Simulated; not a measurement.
**fcc Al (1 1 1) on beta Si3N4 (0 0 1) (film strained to the substrate, faces as cut)**

A periodic stack without vacuum, fcc Al (1 1 1) on beta Si3N4 (0 0 1) (film strained to the substrate, faces as cut): substrate slab Si30N40, film Al28, surface cells [[0, 1], [-1, 0]] and [[1, -3], [3, -2]], film strained by +1.3 and +1.3 %, faces NSi/NSi and Al/Al as cut (like faces can put a slab off its formula).

The start was prepared with a machine-learned potential, and the result is one local minimum, with the in-plane cell held and forces under 0.04 eV/Å; the film can end far from its bulk form.

Level of theory: PBE (plane waves to 420 eV, PAW). Spin–orbit coupling is left out; the runs are not spin-polarised; PBE gaps are too small against experiment. Its k-point mesh 4×4×1, Fermi–Dirac width 0.05 eV.

* **interface area**: 50.9 Å²
* **period**: 24.69 Å
* **gaps between the outermost planes at the two interfaces**: 1.65 and 1.78 Å
* **Al–Si contacts across the interfaces within 1.22 times the sum of covalent radii**: 9, mean 2.63 Å
* **Al–N contacts across the interfaces within 1.22 times the sum of covalent radii**: 6, mean 1.86 Å

```xyz
98
Lattice="7.6636 -0.0004 -0.0367 3.8316 6.6356 -0.1400 1.7979 -3.7694 24.7597" Properties=species:S:1:pos:R:3 pbc="T T T"
Si     3.4961     3.6374     2.4601
Si     5.9202     4.7124     1.0686
Si     2.3493     0.8343     2.5087
Si     7.8384     2.3738     1.1007
Si     8.9062     5.1943     1.0516
Si     5.3556     1.2394     2.4918
N      3.7349     1.9011     2.3473
N      7.5500     4.0934     1.1574
N      5.1201     4.2552     2.5360
N      2.1294    -0.1956     1.1206
N      8.6727     1.9385     2.5579
N      6.3270     1.5321     1.0787
N      2.7182     4.2938     1.0536
N      5.0707    -0.4701     2.6280
Si     3.5355     3.6912     5.4170
Si     5.9691     4.8199     3.9528
Si     2.3589     0.9068     5.4695
Si     7.7933     2.4188     3.9875
Si     8.9608     5.1966     3.9363
Si     5.3596     1.2802     5.4503
N      3.7513     1.9585     5.4104
N      7.5737     4.1451     3.9618
N      5.1312     4.4043     5.4226
N      2.3170    -0.0748     4.0195
N      8.6082     1.9330     5.4485
N      6.1946     1.7034     3.9709
N     10.3777     4.1675     3.9110
N      5.1782    -0.4568     5.5136
Si     3.5581     3.7437     8.3525
Si     5.9881     4.8828     6.8675
Si     2.3750     0.9674     8.4069
Si     7.8011     2.4686     6.9014
Si     8.9853     5.2451     6.8482
Si     5.3709     1.3311     8.3860
N      3.7679     2.0140     8.3721
N      7.5915     4.1987     6.8726
N      5.1533     4.4582     8.3409
N      2.3438    -0.0153     6.9591
N      8.6228     1.9920     8.3653
N      6.2019     1.7624     6.9085
N     10.3967     4.2134     6.8468
N      5.1910    -0.4069     8.4292
Si    11.2447     3.8011    11.2430
Si     6.0042     4.9397     9.7925
Si     2.3866     1.0297    11.3358
Si     7.8159     2.5228     9.8237
Si     5.1706    -1.3369     9.9105
Si     5.3845     1.3785    11.3125
N      3.7848     2.0706    11.3016
N      7.6071     4.2537     9.8076
N      5.1780     4.5129    11.2688
N      2.3523     0.0419     9.8903
N      8.6373     2.0586    11.2887
N      6.2208     1.8089     9.8371
N     10.4185     4.2748     9.7752
N      5.1994    -0.3591    11.3533
Si    11.2768     3.8547    14.1570
Si     2.1851    -1.6322    12.8732
Si    10.0603     1.0964    14.2238
Si     7.8301     2.5768    12.7590
Si     5.1880    -1.2802    12.8486
Si     5.3977     1.4219    14.2294
N      3.8036     2.1272    14.1116
N      7.6207     4.3117    12.8042
N      5.1783     4.5837    14.1858
N      2.3696     0.0948    12.8140
N      8.6548     2.1004    14.1948
N      6.2438     1.8642    12.7564
N     10.4288     4.3352    12.6974
N      5.2257    -0.2970    14.2653
Al     7.6287     0.0213    17.0083
Al     5.6637     1.9784    16.7010
Al    10.6909     3.8776    16.6459
Al     8.1897     2.7978    15.8550
Al    13.6967     4.6481    15.8054
Al     4.8532    -0.9778    15.9578
Al     2.6960     0.6523    16.7598
Al     2.1561    -2.5191    18.8044
Al     7.0892    -1.5633    19.1532
Al     4.3368    -0.6310    18.8270
Al     9.2646     0.3266    19.2121
Al     6.5329     1.3552    19.2031
Al    11.4883     2.1730    18.8406
Al     8.7558     3.1371    18.6532
Al     8.1378     1.5927    21.4165
Al     5.4377     2.4771    21.8570
Al     6.5490    -3.2611    21.2064
Al     3.7816    -2.3368    21.1218
Al     8.7360    -1.4509    21.3697
Al     5.9311    -0.2999    21.2646
Al    11.0098     0.5926    21.2891
Al    10.4895    -1.1388    23.4491
Al     7.5319    -0.0379    23.4757
Al     4.9660     0.6358    24.0105
Al    10.0042     1.9615    23.4294
Al     7.3360     2.9382    23.9440
Al     8.0164    -2.7597    24.0558
Al     5.4813    -1.9717    23.3194
```
